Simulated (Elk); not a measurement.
Worked example: self-consistent single point of CuAu (P4mm, 2 atoms in the cell) in Elk.

Method of the run: PBEsol, all-electron FP-LAPW, Elk's shipped species files, APW+lo basis with extra local orbitals in Elk.

```xyz
2
Lattice="2.8140 0.0000 0.0000 0.0000 2.8140 0.0000 0.0000 0.0000 3.6883" Properties=species:S:1:pos:R:3 pbc="T T T"
Cu     0.0000     0.0000     0.0500
Au     1.4070     1.4070     1.8442
```

Reference input (self-consistent single point, DFT, PBEsol, all-electron FP-LAPW, Elk's shipped species files, APW+lo basis with extra local orbitals): xctype = 22; rgkmax = 7.5; swidth = 0.00367493 Ha; ngridk = 5 5 4; gmaxvr = 14 1/bohr; nxlo = 2; lorbcnd = true; rmtscf = 0.89; lmaxi = 2; maxscl = 100. This run's input differs from it in these lines:

```diff
@@ -27,2 +27,8 @@
 
+epspot
+  3.7e-16
+
+epsengy
+  3.7e-14
+
 maxscl
```

Output, abridged:

```
│ Self-consistent loop started │
│ Loop number : 1 │
 total energy                :     -20679.7432422
│ Loop number : 2 │
 total energy                :     -20680.5758183
RMS change in Kohn-Sham potential (target) :   0.2952080873     (  0.3700000000E-15)
Absolute change in total energy (target)   :   0.8325760610     (  0.3700000000E-13)
│ Loop number : 3 │
 total energy                :     -20682.0009665
RMS change in Kohn-Sham potential (target) :   0.2848685604     (  0.3700000000E-15)
Absolute change in total energy (target)   :    1.633292280     (  0.3700000000E-13)
│ Loop number : 4 │
   [... lines left out ...]
Absolute change in total energy (target)   :   0.2324086381E-06 (  0.3700000000E-13)
│ Loop number : 98 │
 total energy                :     -20696.4503830
RMS change in Kohn-Sham potential (target) :   0.3800578666E-08 (  0.3700000000E-15)
Absolute change in total energy (target)   :   0.1080479706E-06 (  0.3700000000E-13)
│ Loop number : 99 │
 total energy                :     -20696.4503827
RMS change in Kohn-Sham potential (target) :   0.4393053809E-08 (  0.3700000000E-15)
Absolute change in total energy (target)   :   0.2933811629E-06 (  0.3700000000E-13)
│ Loop number : 100 │
Reached self-consistent loops maximum

Energies :
 Fermi                       :     0.336560602430
 total energy                :     -20696.4503830

Density of states at Fermi energy :    14.08847620
 (states/Hartree/unit cell)

Estimated indirect band gap :   0.1013131804E-01
 from k-point     17 to k-point     12
Estimated direct band gap   :   0.2236364133E-01
 at k-point     17

Charges :
 core                        :    60.00000000
 valence                     :    48.00000000
 interstitial                :    2.936370623
 muffin-tins (core leakage)
  species :    1 (Cu)
   atom    1                 :    27.60161732     (  0.7069621951E-03)
  species :    2 (Au)
   atom    1                 :    77.46201206     (  0.5153170539E-03)
 total in muffin-tins        :    105.0636294
 total calculated charge     :    107.9922076
 total charge                :    108.0000000
 error                       :   0.7792401896E-02

│ Self-consistent loop stopped │
```

The run ended unconverged after 100 iterations because its targets lie below the rounding noise of so large a total energy: the last changes are small and no longer shrink steadily. With Elk's default targets the same input converges in 17 iterations. CuAu is a metal: the band gaps that Elk estimates here are artefacts of the coarse 5 × 5 × 4 k-mesh, and the density of states at the Fermi energy isn't zero. 

The starting cell has typed, rounded lattice constants, without a prior relaxation at this level. Its lattice was rescaled by up to half a per cent. One atom was moved a little off its site on purpose. Spin-orbit coupling is off. Values depend on the basis (sphere radii, cutoffs, local orbitals), which need not be converged.

Cost on one core of a shared machine: roughly 2 min.
